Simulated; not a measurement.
Start of a relaxation of (Si)4/(Ge)4 zinc blende (110) superlattice on Si:

```
CELL_PARAMETERS angstrom
      3.86904     0.00000     0.00000
      0.00000     5.46735     0.00000
      0.00000     0.00000    16.17359
ATOMIC_POSITIONS crystal
  Si 0.00000 0.00000 0.00000
  Si 0.50000 0.25000 0.00000
  Si 0.50000 0.50000 0.11961
  Si 0.00000 0.75000 0.11961
  Si 0.00000 0.00000 0.23922
  Si 0.50000 0.25000 0.23922
  Si 0.50000 0.50000 0.35883
  Si 0.00000 0.75000 0.35883
  Ge 0.00000 0.00000 0.48383
  Ge 0.50000 0.25000 0.48383
  Ge 0.50000 0.50000 0.61422
  Ge 0.00000 0.75000 0.61422
  Ge 0.00000 0.00000 0.74461
  Ge 0.50000 0.25000 0.74461
  Ge 0.50000 0.50000 0.87500
  Ge 0.00000 0.75000 0.87500
```

Level of theory: PBE (plane waves to 420 eV, PAW). No spin–orbit coupling. Its k-point mesh 8×6×2, Fermi–Dirac width 0.01 eV.

Held fixed: cell quantities a, b, angles; free forces relaxed under 0.02 eV/Å.

### Question
What does it relax into, and how much energy is released?

### Answer
The energy falls by 0.173 eV, and the end has space group Pmna, which the start had and the run cannot lower.

```
CELL_PARAMETERS angstrom
      3.86904     0.00000     0.00000
      0.00000     5.46735     0.00000
      0.00000     0.00000    16.08447
ATOMIC_POSITIONS crystal
  Si 0.00000 0.00244 0.00033
  Si 0.50000 0.24756 0.00033
  Si 0.50000 0.50091 0.11949
  Si 0.00000 0.74909 0.11949
  Si 0.00000 0.00091 0.23934
  Si 0.50000 0.24909 0.23934
  Si 0.50000 0.50244 0.35850
  Si 0.00000 0.74756 0.35850
  Ge 0.00000 0.99154 0.48342
  Ge 0.50000 0.25846 0.48342
  Ge 0.50000 0.49248 0.61422
  Ge 0.00000 0.75752 0.61422
  Ge 0.00000 0.99248 0.74461
  Ge 0.50000 0.25752 0.74461
  Ge 0.50000 0.49154 0.87541
  Ge 0.00000 0.75846 0.87541
```
